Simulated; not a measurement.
Subject: the energy change from cell B to cell A (net 1 Sn taken out, other atoms rearranged, in a slab cell). Reaction: cell B → cell A + Sn (white tin). A negative value means that the right-hand side lies lower.

Cell A: a slab of SnO2 (rutile, P4₂/mnm) cut along (110), 41 atoms, rectangular cell of 6.46 × 6.78 Å (43.8 Å²), symmetry Pmm2, 11.2 Å thick under 16 Å of vacuum, in-plane vectors held at the crystal's; planes from bottom to top: O2 | Sn4O4 | O2 × 2 | Sn4O4 | O2 × 2 | Sn3PtO4 | O2 | H2 | C | H2, its two faces unlike (dipole correction applied); added, foreign or displaced atoms, above the top plane and within the planes: CH4Pt bound through Pt to 5 O at 1.98–2.03 Å; spin state with PBE: run without spin, k-point mesh 4×3×1.
```xyz
41
Lattice="6.4601 0.0000 0.0000 0.0000 6.7790 0.0000 0.0000 0.0000 27.3437" Properties=species:S:1:pos:R:3 pbc="T T T"
Sn     1.6131     0.0000     9.1781
Sn     0.0000     3.3895     9.4480
O      1.6114     2.1340     9.1784
O      1.6114     4.6450     9.1784
O      0.0000     0.0000     7.9838
O      0.0000     0.0000    10.6335
Sn     1.6130     3.3895    12.7715
Sn     0.0000     0.0000    12.7032
O      1.6107     5.4352    12.7116
O      1.6107     1.3438    12.7116
O      0.0000     3.3895    11.4739
O      0.0000     3.3895    14.1529
Sn     1.5968     0.0000    16.1967
Pt     0.0000     3.3895    16.1330
O      1.6054     2.1448    16.1848
O      1.6054     4.6341    16.1848
O      0.0000     0.0000    14.7677
O      0.0000     0.0000    17.4272
Sn     4.8470     0.0000     9.1781
Sn     3.2301     3.3895     9.4415
O      4.8487     2.1340     9.1784
O      4.8487     4.6450     9.1784
O      3.2301     0.0000     7.9881
O      3.2301     0.0000    10.6347
Sn     4.8471     3.3895    12.7715
Sn     3.2301     0.0000    12.7005
O      4.8494     5.4352    12.7116
O      4.8494     1.3438    12.7116
O      3.2301     3.3895    11.4398
O      3.2301     3.3895    14.0133
Sn     4.8634     0.0000    16.1967
Sn     3.2301     3.3895    15.9997
O      4.8548     2.1448    16.1848
O      4.8548     4.6341    16.1848
O      3.2301     0.0000    14.7681
O      3.2301     0.0000    17.3954
C      0.0000     3.3895    18.6458
H      0.9485     3.3895    18.0774
H      5.5116     3.3895    18.0774
H      0.0000     4.3256    19.2131
H      0.0000     2.4534    19.2131
```

Cell B: a slab of SnO2 (rutile, P4₂/mnm) cut along (110), 42 atoms, rectangular cell of 6.46 × 6.78 Å (43.8 Å²), symmetry P1, 12.8 Å thick under 17 Å of vacuum, in-plane vectors held at the crystal's; planes from bottom to top: O2 | Sn4O4 | O2 × 2 | Sn4O4 | O2 × 2 | Sn4O4 | O2 | Pt | CH3 | H, its two faces unlike (dipole correction applied); added, foreign or displaced atoms, above the top plane: CH4Pt bound through Pt to 1 O at 2.03 Å; spin state with PBE: run without spin, k-point mesh 4×3×1.
```
CELL_PARAMETERS angstrom
      6.46013     0.00000     0.00000
      0.00000     6.77898     0.00000
      0.00000     0.00000    29.55694
ATOMIC_POSITIONS crystal
  Sn 0.25457 0.00238 0.31489
  Sn 0.00504 0.50019 0.32378
  O  0.25523 0.31797 0.31157
  O  0.25467 0.68815 0.31832
  O  0.00501 0.99225 0.27459
  O  0.00504 0.01696 0.36430
  Sn 0.25236 0.49783 0.43685
  Sn 0.00504 0.99865 0.43442
  O  0.25159 0.80108 0.43154
  O  0.25557 0.19398 0.43885
  O  0.00512 0.48515 0.39181
  O  0.00477 0.51195 0.48189
  Sn 0.26143 0.99315 0.55170
  Sn 0.00512 0.47819 0.55224
  O  0.26932 0.30126 0.54190
  O  0.25376 0.67856 0.56094
  O  0.00503 0.97547 0.50692
  O  0.00505 0.03219 0.59645
  Sn 0.75548 0.00237 0.31489
  Sn 0.50501 0.50075 0.32421
  O  0.75482 0.31796 0.31160
  O  0.75538 0.68814 0.31834
  O  0.50503 0.99242 0.27481
  O  0.50502 0.01392 0.36422
  Sn 0.75768 0.49791 0.43675
  Sn 0.50504 0.99488 0.43366
  O  0.75848 0.80116 0.43149
  O  0.75449 0.19402 0.43892
  O  0.50495 0.48668 0.39199
  O  0.50525 0.52533 0.47851
  Sn 0.74846 0.99265 0.55167
  Sn 0.50483 0.50093 0.54584
  O  0.74056 0.30126 0.54263
  O  0.75621 0.67836 0.56100
  O  0.50504 0.96210 0.50374
  O  0.50492 0.00714 0.59426
  Pt 0.00805 0.29443 0.62937
  C  0.94583 0.55851 0.67274
  H  0.10460 0.49541 0.65316
  H  0.78497 0.54454 0.66151
  H  0.99204 0.71218 0.66641
  H  0.96278 0.52137 0.70854
```

Reference: Sn (white tin, I4₁/amd), 2 atoms in the cell, k-point mesh 22×22×22 on the run's own vectors. Conventional cell: a = b = 5.863 Å, c = 3.168 Å, α = β = γ = 90.00°.

Computed with an electronic-structure code (plane waves, PAW), its PAW set soft_1, cutoff 420 eV, 500 eV for r2SCAN. The structures are at rest with PBE+D3(BJ), within the held lattices; other levels are single points on them. HSE06 runs on coarser k-point meshes, mended by the PBE difference between the two meshes. Some cells are metallic or hold partly filled levels, where a hybrid on a coarse mesh is less sure. Neutral cells; Fermi-Dirac smearing of at most 0.10 eV in the solids, energies taken to zero width. The lattices are those relaxed with PBE+D3(BJ), so at other levels the solids can be strained, which adds to the spread. Larger cells are relaxed from a start prepared with the learned potential CHGNet, on a coarser mesh till forces fall under 0.03 eV/Å, which some starts already meet. A dispersion term (D3(BJ), or D4 for r2SCAN) was computed beside these levels and is taken off wherever the name lacks it. Static lattices, no vibrational contributions. No structure search was made; lower ones may exist. The runs are scalar-relativistic, without spin-orbit coupling. No correction for cell size. Cell A has symmetry Pmm2 and got no random move, so less symmetric positions, which may lie lower, weren't tried.

Predict the value from PBE+D3(BJ).

2.55 eV, for cell B → cell A + Sn (white tin).

What do the other levels give, and how wide is the spread?


```
Functional  value (eV)  less PBE+D3(BJ)
----------  ----------  ---------------
PBE               2.65             0.10
r2SCAN            2.96             0.41
r2SCAN+D4         2.95             0.40
HSE06             3.05             0.50
```

The levels span 0.50 eV, from PBE+D3(BJ) (2.55) to HSE06 (3.05).

The program is an electronic-structure code.
